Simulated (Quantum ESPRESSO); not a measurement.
A user runs Quantum ESPRESSO on CdSe (P6_3mc, 12 atoms in the cell) and asks whether the run is sound. The aim is a self-consistent single point with DFT, LDA (PZ), plane waves, GBRV 1.5 ultrasoft (LDA) pseudopotentials.

Cell that was meant: a = 4.4078 Å, b = 4.4078 Å, c = 21.6289 Å, α = 90.00°, β = 90.00°, γ = 120.00°.

Part of the input:

```fortran
 ecutrho = 200
 occupations = 'smearing'
 smearing = 'fermi-dirac'
 degauss = 0.3
/
&electrons
 conv_thr = 1.0d-9
```

Output, abridged:

```
     Message from routine setup:
     using ibrav=0 with symmetry is DISCOURAGED, use correct ibrav instead
     G-vector sticks info
   [... lines left out ...]
        k(    2) = (   0.0000000   0.2886751   0.0000000), wk =   0.7500000
        k(    3) = (   0.0000000  -0.5773503   0.0000000), wk =   0.3750000
        k(    4) = (   0.2500000   0.4330127   0.0000000), wk =   0.7500000

     Dense  grid:   117405 G-vectors     FFT dimensions: (  40,  40, 192)

     Smooth grid:    83793 G-vectors     FFT dimensions: (  36,  36, 180)

     Initial potential from superposition of free atoms

     starting charge     104.9995, renormalised to     108.0000

     negative rho (up, down):  1.221E-01 0.000E+00
     Self-consistent Calculation

     iteration #  1     ecut=    40.00 Ry     beta= 0.50

     negative rho (up, down):  1.151E-01 0.000E+00

     total energy              =    -953.59286434 Ry
     estimated scf accuracy    <       2.44933175 Ry

     iteration #  2     ecut=    40.00 Ry     beta= 0.50

     negative rho (up, down):  1.199E-01 0.000E+00

     total energy              =    -954.48587285 Ry
     estimated scf accuracy    <       0.75984184 Ry

     iteration #  3     ecut=    40.00 Ry     beta= 0.50

     negative rho (up, down):  1.217E-01 0.000E+00

     total energy              =    -954.60643117 Ry
     estimated scf accuracy    <       0.01388958 Ry

   [... 8 blocks of this kind left out ...]

     iteration # 12     ecut=    40.00 Ry     beta= 0.50

     negative rho (up, down):  1.230E-01 0.000E+00

     total energy              =    -954.61691789 Ry
     estimated scf accuracy    <          5.1E-09 Ry

     iteration # 13     ecut=    40.00 Ry     beta= 0.50

     negative rho (up, down):  1.230E-01 0.000E+00
     End of self-consistent calculation

     the Fermi energy is     7.2879 ev

!    total energy              =    -954.61691789 Ry
     estimated scf accuracy    <          3.9E-10 Ry
     smearing contrib. (-TS)   =     -13.75119080 Ry
     internal energy E=F+TS    =    -940.86572709 Ry

     convergence has been achieved in  13 iterations

     negative rho (up, down):  1.230E-01 0.000E+00

     Forces acting on atoms (cartesian axes, Ry/au):

     atom    1 type  1   force =    -0.00000000   -0.00000000    0.00000986
     atom    2 type  1   force =     0.00000000    0.00000000    0.00000986
     atom    3 type  1   force =     0.00000000   -0.00000000   -0.00585162
     atom    4 type  1   force =     0.00000000    0.00000000   -0.00585162
   [... lines left out ...]
     Total force =     0.010382     Total SCF correction =     0.000074
   [... lines left out ...]

     negative rho (up, down):  1.230E-01 0.000E+00
          total   stress  (Ry/bohr**3)                   (kbar)     P=      141.70
   0.00096177   0.00000000   0.00000000          141.48        0.00        0.00
   0.00000000   0.00096177   0.00000000            0.00      141.48        0.00
   0.00000000   0.00000000   0.00096627            0.00        0.00      142.14

   JOB DONE.
```

Question: Can these results be used? Check the input.

Answer: The run is not sound. The fault is a smearing width that is far too large. The value is in Ry, so the width is about 4 eV. Such a width moves electrons far across the Fermi level or the gap, and the free energy and its derivatives carry a large smearing term. To fix it, use a width small against the gap or band features. The run converged in 13 iterations without an error; against the sound input the free energy drops by 9.02 eV/atom, the pressure goes from -4.87 to 14.17 GPa and the largest force goes from 0.053 to 0.150 eV/Å. These shifts are not converged values for this width either: the run has only 65 bands for 108 electrons, and such a smearing would also fill many higher bands that are left out.

An input that runs soundly differs in these lines (not the only fix; some lines may just follow from the change or write a value another way):
```diff
- degauss = 0.3
+ degauss = 0.0073499
```

With that input, the run converged in 11 iterations: free energy E − TS -12879.9921 eV; Fermi level (on the code's own zero) 4.31 eV; pressure -4.87 GPa; largest force (vector length) 0.053 eV/Å (DFT, LDA (PZ), plane waves, GBRV 1.5 ultrasoft (LDA) pseudopotentials).

On the sound input: the starting cell was generated: these elements placed on a structure prototype, without a prior relaxation; it need not be a known phase or ordering of this composition. Its lattice was rescaled by a random factor within 2.5 % of one. With a pressure of about -5 GPa the cell is away from its equilibrium volume at this level. The run gives no clean gap (levels at the Fermi energy touch, overlap or are partly filled at this smearing), which alone does not show that the compound is a metal. Without a gap this mesh is coarse (it stands for a supercell whose shortest vector is 18 Å).
